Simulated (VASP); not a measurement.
**PbF2: transverse stress against strain**

PbF2 (fluorite, Fm-3m, 17.947 Å³/atom and stress up to 0.02 GPa in the relaxed cell, cube axes along x, y and z) under an equal strain ε along x and y, with z held. PBE in VASP (plane waves, PAW), 600 eV, 10×10×10 Γ-centred mesh, Gaussian smearing 0.05 eV; ions are relaxed, or left where forces stay under 0.02 eV/Å, within the symmetry of each cell. Stress is positive for a compressed cell.

Here s stands for strain and y for stress zz.

| strain (%) | stress zz (GPa) |
|---|---|
| -1.50 | 1.63 |
| -1.00 | 1.04 |
| -0.50 | 0.49 |
| 0.00 | -0.02 |
| 0.50 | -0.50 |
| 1.00 | -0.94 |
| 1.50 | -1.36 |
| 3.00 | ? |

Task: Fit y against s with a straight line, and predict the withheld value at s = 3.00.

Result: Means: s 0, y 0.049. About the means, the sum of products is -6.9600 and the sum of squares of s is 7.0000; the slope is their ratio. Least squares gives y = 0.049 - 0.9943·s. Residuals (row less fit): 0.090, -0.003, -0.056, -0.069, -0.052, 0.005, 0.082; standard error 0.071 (degrees of freedom: 5). The slope gives the elastic constant 2C12 = 99 ± 3 GPa (± standard error of the fit, which holds the terms cut off). At the withheld row, y = 0.049 - 0.9943 × 3.0 = -2.934 GPa. The calculation gives -2.43 GPa, 0.504 GPa above the prediction (12.4 % of the range of y with the withheld value included). The row lies outside the fitted rows, so this is an extrapolation. From the scatter of the fitted rows alone, a prediction at this place has a standard error of 0.111 GPa, so the miss is 4.5 times that.

A polynomial of degree 2 through the 12 other runs of the series gives -2.39 there, so most of the miss is curvature that the fit leaves out. Spin-orbit coupling is left out, which can shift these values for the heavy elements here. PbF2 is here the β form. Rows are the converged runs of the series near zero and its far end, less any whose ions stayed unrelaxed beside relaxed ones; series whose fitted rows scatter by over a few per cent of the range, as at a crossing or softening among them, aren't shown in this form. Most that stay on the fit to the last digits aren't either.
